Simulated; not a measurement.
Start from TaAs in the CsCl type structure (space group Pm-3m, No. 221; a = 3.178 Å; a hypothetical phase, not in the database extracts checked; relaxed with 0.1 eV smearing). Axes: x, y, z lie along the cube axes.

Calculations: PBEsol, without spin-orbit coupling.

Strains are applied to the cell and any free atomic positions relax; under biaxial strain the out-of-plane vector relaxes too.

One change was made to it. Results:

```json
[
 {"quantity": "energy relative to the base (free energy F)", "base": "0 meV/atom", "after": "+73 meV/atom"},
 {"quantity": "shortest interatomic distance", "base": "2.753 Å", "after": "2.645 Å"}
]
```

Task: Which change produced these results?
A) tensor shear ε_yz = +3.92 %
B) biaxial strain −3.90 %, plane normal [110], relaxed out of plane
C) isotropic strain −0.92 %
D) tensor shear ε_xy = −2.51 %

Result: B, biaxial strain −3.90 %, plane normal [110], relaxed out of plane. For comparison, the energy relative to the base in the other runs: tensor shear ε_yz = +3.92 % gives +39 meV/atom; tensor shear ε_xy = −2.51 % gives +16 meV/atom; isotropic strain −0.92 % gives +7.7 meV/atom.

Stability against distortions was not tested. The final runs are not spin-polarised.
